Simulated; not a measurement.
**Si on the Ga site (zinc-blende GaSb host)**

Computed with PBE, PAW (plane waves to 420 eV). Cell and caveats: 64-site cell; 2×2×2 shifted k-points; start: the Ga site; no spin–orbit coupling; the functional closes the host's gap; energies good to tenths of an eV.

Neighbours after relaxation, in Å: of the Si atom: Sb 2.65, Sb 2.65, Sb 2.65, Sb 2.65.

```csv
charge,moment (μB),largest move off a lattice site (Å)
0†,quenched,0.04
```

† Not settled in this cell, so no level is given: charge 0: a level filled in part.

Starting moments that weren't kept: charge 0 began with 1 μB and ended with 0.0.

Only this site, charge and start were run, so lower states aren't ruled out.
